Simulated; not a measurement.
GaSe on PtSe2 (PtSe2 octahedral (1T); facing atoms over hollows or bridges; layers strained to one cell), space group P3m1.

```yaml
crystal:
  lattice:
    - [3.70673, 0.00000, 0.00000]
    - [-1.85337, 3.21013, 0.00000]
    - [0.00000, 0.00000, 28.52000]
  atoms:
    - { symbol: Se, position: [0.66667, 0.33333, 0.29078] }
    - { symbol: Pt, position: [0.00000, 0.00000, 0.33747] }
    - { symbol: Se, position: [0.33333, 0.66667, 0.38414] }
    - { symbol: Se, position: [0.00000, 0.00000, 0.53233] }
    - { symbol: Ga, position: [0.66667, 0.33333, 0.57513] }
    - { symbol: Ga, position: [0.66667, 0.33333, 0.66150] }
    - { symbol: Se, position: [0.00000, 0.00000, 0.70429] }
```

Level of theory: PBE (plane waves to 420 eV, PAW). Spin–orbit coupling is left out; PBE gaps are too small against experiment. Its k-point mesh 9×9×1, Fermi–Dirac width 0.01 eV. A dipole correction is on. The atoms were relaxed in a fixed cell without a dispersion term, which leaves the layers too far apart.

### Question
List the levels next to the gap at Γ of this cell's zone (both layers are 1×1, so nothing is folded), from the top of the valence band (the table ends after a fixed count of bands, which can cut a degenerate set).

### Answer
| band | E − E_v (eV) |
|---|---|
| v4 | -0.398 |
| v3 | -0.318 |
| v2 | 0.000 |
| v1 | 0.000 |
| c1 | 2.154 |
| c2 | 2.938 |
| c3 | 2.938 |
| c4 | 3.152 |
